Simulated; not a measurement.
Starting geometry of a relaxation of a model of amorphous Hf28O56 on silicon (110), as a relaxation without the moments of this run left it. It is a model cell: composition and starting density were chosen by hand.

```
Hf7O14Si12
1.0
   10.94000     0.00000     0.00000
    0.00000     7.73575     0.00000
    0.00000     0.00000    25.39590
Si Hf O
48 28 56
Cartesian
  4.23410   7.41776   0.33057
  0.16574   1.44199   0.28143
  4.19985   3.61800   0.30960
  0.20605   5.69870   0.16152
  9.58772   7.43234   0.53379
  5.49922   1.65631   0.10657
  9.97622   3.58820   0.30907
  5.56696   5.49785   0.44358
  2.85837   7.56534   2.25975
  1.44927   1.71224   2.24212
  2.77462   3.66663   2.21000
  1.47249   5.65631   2.19602
  8.21443   7.57256   2.36612
  6.95970   1.81102   2.03649
  8.45777   3.67051   2.15850
  7.03568   5.56039   2.24278
  4.30439   7.63061   4.12885
  0.09209   1.82472   4.16857
  4.19990   3.74389   4.13024
  0.15038   5.70665   4.17707
  9.69778   7.61562   4.19609
  5.63353   1.86308   4.01868
  9.72904   3.77891   4.14768
  5.59636   5.64196   4.10230
  2.82980   7.73068   6.01436
  1.45845   1.90937   6.07078
  2.79598   3.83424   6.06713
  1.48122   5.79840   6.16852
  8.37957   7.67503   6.12902
  7.09201   1.92039   5.92022
  8.43536   3.87631   6.11839
  6.97633   5.74531   6.01992
  4.20776   0.10596   7.89670
  0.15381   2.01563   8.04092
  4.19202   3.76741   7.96774
  0.31848   5.91724   8.29075
  9.77797   0.03102   8.07263
  5.65885   1.94680   7.74781
  9.77672   4.00078   8.13058
  5.38776   5.81467   7.76587
  3.30045   0.45078  10.09064
  1.43251   2.04226  10.05353
  3.20107   3.62593  10.19342
  1.67123   6.50613  10.45693
  8.25435   0.17411   9.83700
  6.83130   2.06940   9.74010
  8.20443   4.05347   9.88131
  6.76336   5.91554   9.57416
  4.07711   5.82784  20.36636
  9.37678   3.39083  22.50108
  1.54539   7.54422  23.78766
  4.79722   5.72012  11.76555
  5.65857   3.98191  18.05865
  1.96284   7.58556  13.16589
  0.01581   1.22287  20.55682
  0.34626   5.26899  20.70986
  9.75993   7.20693  17.93618
  4.47707   1.78967  15.26168
  7.48590   1.66309  18.39261
  2.38966   3.28425  22.47110
  2.15383   7.67561  17.69386
  9.54838   1.41390  12.31663
  9.92336   3.91281  18.10000
  9.90455   6.00074  14.54051
  3.96589   6.07492  15.49442
  7.56491   3.57542  13.78646
 10.45189   1.67706  15.57471
  9.25314   7.25313  22.84044
  5.59014   7.19459  23.05258
  2.27168   3.76723  17.49831
  5.61548   3.66176  23.07759
  7.67578   5.31006  20.52817
  3.89558   1.53752  20.09444
  5.43389   1.59044  12.08192
  7.92045   6.12694  11.89763
  7.11655   6.76195  16.00502
  7.60000   2.12789  12.31078
  1.92841   1.63337  23.34146
  3.60202   6.11900  13.50638
  5.71743   2.07386  19.36695
  7.72283   3.78854  18.74859
  9.93539   5.45602  16.78793
  9.14208   4.83494  13.03514
  5.10450   5.39606  22.04748
  0.37692   7.23509  21.96297
 10.19547   3.25521  20.22448
  5.77094   2.58462  13.98662
  9.58011   1.40090  22.15124
  2.91238   5.24921  10.68780
  9.16790   7.34974  13.10135
  7.56961   7.40108  17.85719
  9.20656   0.87761  19.43230
  3.65061   3.58706  15.92652
  2.80550   1.85373  18.13710
  6.13364   2.32947  16.84396
  3.15005   0.22307  15.90063
  0.35923   0.28884  16.83627
  4.28914   2.88676  21.66122
  5.96396   5.53221  19.50423
  8.93080   3.55163  24.35414
  3.59547   1.24281  13.45602
  6.02549   7.39874  12.23060
  0.88407   6.18363  14.16052
  7.85860   5.12742  15.19622
  3.82934   4.20885  18.92676
  0.51292   1.09413  13.89466
  2.55212   5.77354  16.94436
  2.33990   5.16952  21.20345
  3.64497   3.83590  24.05214
  0.51420   3.13796  16.61455
  9.41603   5.41098  21.86304
  5.94174   1.58986  23.77808
  0.59656   7.37162  19.27685
  7.38196   3.75019  21.82408
  0.88712   4.55655  18.82601
  5.53138   7.59673  15.21502
  3.50049   7.35820  19.18720
  9.24454   2.46370  14.19388
  3.59084   7.18377  24.09505
  9.04924   7.62803  15.69559
  7.37035   6.97327  21.87222
  0.27313   1.79774  11.25112
  0.43852   3.94225  22.41190
  5.58516   5.44572  16.64625
  1.91445   2.03191  20.70883
  4.41413   3.50482  11.39291
  6.17979   5.44580  24.22240
  9.08626   2.23052  17.15780
  4.50108   0.03919  21.40635
  8.48227   7.42766  24.60184
  9.40746   5.69136  19.36707
  6.41853   4.92190  12.71864
```

Method: PBE, scalar-relativistic without spin-orbit coupling (plane waves to 420 eV, PAW). Sampling: a 1×2×1 Γ-centred mesh; Fermi-Dirac width 0.01 eV; collinear spin, started from moments on atoms (at the end a net moment of 1.0 μB per cell; the cell has an even number of electrons and no gap on this mesh of two k-points, so the moment, and the small shifts of atoms that come with it, may differ on a denser mesh). The cell may change along c alone.

Cut-offs for bonds: Si-Si 2.60 Å, Si-Hf 2.89 Å, Si-O 2.12 Å, Hf-Hf 3.34 Å, Hf-O 2.70 Å, O-O 1.58 Å. Two cations that share two anions don't count as bonded, nor two that share one unless they lie closer than Si-Si 2.38 Å, Si-Hf 2.81 Å, Hf-Hf 3.25 Å.

Question: What does the relaxation do?

Answer: The energy falls by 0 meV/atom in 6 steps, and the largest force component goes from 0.18 to 0.023 eV/Å. The calculation finished and met its thresholds. The volume changes by +0.0 %, to 2149.3 Å³. Stress components of up to 2.0 GPa stay. Mean coordination at one set of cut-offs (metal atoms count anions alone where O, N, F or Cl are present; crystal and film together): Si 3.90 to 3.90, Hf 5.71 to 5.71, O 3.04 to 3.04.
